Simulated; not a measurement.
## TlBiS2: response to strain

The parent structure is TlBiS2 (space group R-3m, No. 166; a = 4.157 Å, c = 22.334 Å (hexagonal axes)).

Strains are applied to the cell and any free atomic positions relax.

Level of theory: PBE, PAW, cutoff 420 eV, no SOC.

Notes on the quantities. pressure: mean of the normal stresses, compression positive.

```json
[
 {"variant": "base", "pressure": "0.00 GPa", "electron mass": "0.21 mₑ along c, 0.15 mₑ across (at Γ)", "width of the top valence band": "1.72 eV", "band gap": "0.50 eV"},
 {"variant": "isotropic strain +0.60 %", "pressure": "-0.70 GPa", "electron mass": "0.24 mₑ along c, 0.16 mₑ across (at Γ)", "width of the top valence band": "1.61 eV", "band gap": "0.55 eV"},
 {"variant": "isotropic strain +1.20 %", "pressure": "-1.34 GPa", "electron mass": "0.27 mₑ along c, 0.16 mₑ across (at Γ)", "width of the top valence band": "1.49 eV", "band gap": "0.60 eV"},
 {"variant": "isotropic strain +1.80 %", "pressure": "-1.93 GPa", "electron mass": "0.30 mₑ along c, 0.16 mₑ across (at Γ)", "width of the top valence band": "1.39 eV", "band gap": "0.64 eV"},
 {"variant": "isotropic strain +2.40 %", "pressure": "-2.47 GPa", "electron mass": "0.33 mₑ along c, 0.16 mₑ across (at Γ)", "width of the top valence band": "1.28 eV", "band gap": "0.68 eV"},
 {"variant": "isotropic strain +3.00 %", "pressure": "-2.96 GPa", "electron mass": "0.36 mₑ along c, 0.16 mₑ across (at Γ)", "width of the top valence band": "1.19 eV", "band gap": "0.72 eV"}
]
```

With Bi and Tl present, leaving out spin-orbit coupling can change the band edges. Masses are band curvatures over ±0.01 Å⁻¹ around the edge. Stability against distortions was not tested.
